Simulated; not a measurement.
Defect migration in wurtzite BeO: Be vacancy, charge state -2. Calculation: PBE, PAW (plane waves to 420 eV).

72-site cell at the relaxed PBE lattice, the Γ point alone, smearing 0.01 eV, spin-restricted, no finite-size correction. No zero-point or tunnelling terms. The charge state is imposed; whether it is stable for some Fermi level was not computed. Forms of the defect that were not tried may lie lower.

Barriers: single points on a 2×2×2 k-point mesh shifted by half a step along c at the bands' geometries.

The step: one Be atom jumps into the vacancy from a nearby Be site; the atom moves 3.80 Å along (-0.66, -1.33, -0.49) of the unit cell; the moving atom starts with neighbours 2 O at 1.64, O at 1.66, O at 1.68 Å and ends with 2 O at 1.65, 2 O at 1.66 Å.

Q: Predict the migration barrier of this step from PBE, PAW.

A: 3.09 eV, the same both ways. At the saddle the moving atom has neighbours 2 Be at 2.06, 2 Be at 2.07; O at 1.59, 2 O at 1.67 Å. The saddle point's order was not checked, and it lies on a symmetry element of the cell, where a band can be held.
